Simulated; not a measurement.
**Response to strain in PbTiO3**

Consider PbTiO3 in the cubic perovskite structure (space group Pm-3m, No. 221; a = 3.9664 Å). Axes: x, y, z lie along the cube axes.

Strains are applied to the cell and any free atomic positions relax; under stress the whole cell relaxes.

Calculations: DFT with PBE, PAW potentials and a 420 eV plane-wave cutoff, no spin-orbit coupling.

Notes on the quantities. energy relative to the base: free energy F.

```csv
case,band gap,hole mass,energy relative to the base
base,1.66 eV,"0.24 mₑ along k, 0.77 mₑ across (at X)",0 meV/atom
isotropic strain −1.81 %,1.58 eV,"0.22 mₑ along k, 0.75 mₑ across (at X)",+21 meV/atom
isotropic strain +1.26 %,1.69 eV,–,+9.2 meV/atom
uniaxial strain ε_xx = +2.46 %,1.62 eV,"0.83 mₑ along x, 0.69 mₑ along y, 0.24 mₑ along z (at X)",+6.1 meV/atom
uniaxial strain ε_yy = +2.42 %,1.62 eV,"0.69 mₑ along x, 0.83 mₑ along y, 0.24 mₑ along z (at X)",+5.9 meV/atom
"uniaxial stress, 2 GPa compression along x",1.60 eV,"0.23 mₑ along k, 0.74 mₑ across (at X)",+0.7 meV/atom
```

With Pb present, leaving out spin-orbit coupling can change the band edges. Masses are band curvatures over ±0.01 Å⁻¹ around the edge. Along k means along the line from Γ to the band edge. Beyond what the load breaks, stability against distortions was not tested. All final runs are without spin polarisation. Many cubic perovskites are stable only at high temperature; tilts and polar distortions were not tested. This is not the structure that PbTiO3 has at room temperature and ambient pressure.
